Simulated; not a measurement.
K2NaRhF6, element substitutions

Take K₂NaRhF₆ (space group Fm-3m, No. 225; a = 8.3318 Å) as the base.

Each row replaces one element on all its sites; cell and atoms are relaxed.

Method: r2SCAN (PAW; 500 eV plane waves; without spin-orbit coupling).

Only one of these has no band gap. Which?
A) Na → Cs
B) K → Ca
C) Na → Li

B, K → Ca. Computed: Na → Cs: 2.89 eV; Na → Li: 2.56 eV; K → Ca: zero

The magnetic state is the one reached from the starting moments; the real material's order can differ, and small cells can't hold many antiferromagnetic ones. No phonon test of stability was made. As relaxed here, CsK2RhF6 and NaCa2RhF6 are hypothetical phases, not in the database extracts checked. For K2LiRhF6 in this form, whether it has been made was not checked. No Hubbard U is applied, and correlation can decide whether such a compound is a metal.
